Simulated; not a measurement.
K3Sb: stress against strain

K3Sb (P6_3/mmc, 41.814 Å³/atom and stress up to 0.01 GPa in the relaxed cell, c along z) under an equal strain ε in the (0001) plane with the normal axis free, as in a coherent film. PBEsol in a plane-wave DFT program (PAW, default set), 420 eV, 9×9×5 Γ-centred mesh, Fermi-Dirac smearing 0.05 eV; ions are relaxed, or left where forces stay under 0.02 eV/Å, within the symmetry of each cell. Stress is positive for a compressed cell.

Here s stands for strain and y for stress xx.

| strain (%) | stress xx (GPa) |
|---|---|
| -1.50 | 0.57 |
| -0.75 | 0.28 |
| 0.00 | 0.00 |
| 0.75 | -0.25 |
| 1.50 | -0.48 |
| 3.00 | ? |

Q: Using a straight line, estimate the missing y at s = 3.00 from the other rows, showing the fit.

A: Means: s 0, y 0.024. About the means, the sum of products is -1.9725 and the sum of squares of s is 5.6250; the slope is their ratio. Least squares gives y = 0.024 - 0.3507·s. Residuals (row less fit): 0.020, -0.007, -0.024, -0.011, 0.022; standard error 0.023 (degrees of freedom: 3). The slope gives the biaxial elastic modulus of this plane = 35.1 ± 1.0 GPa (± standard error of the fit, which holds the terms cut off). At the withheld row, y = 0.024 - 0.3507 × 3.00 = -1.028 GPa. The calculation gives -0.90 GPa, 0.128 GPa above the prediction (8.7 % of the range of y in the table). The row lies outside the fitted rows, so this is an extrapolation. From the scatter of the fitted rows alone, a prediction at this place has a standard error of 0.039 GPa, so the miss is 3.3 times that.

A polynomial of degree 2 through the 8 other runs of the series gives -0.89 there, so most of the miss is curvature that the fit leaves out. The start is a measured cell from the literature; how it stands against other phases or cation orders wasn't checked. Spin-orbit coupling is left out, which can shift these values for the heavy elements here. Rows are the converged runs of the series near zero and its far end; series whose fitted rows scatter by over a few per cent of the range, as at a crossing or softening among them, aren't shown in this form, nor equations of state whose B0' disagrees with the runs' pressures. Most that stay on the fit to the last digits aren't either.
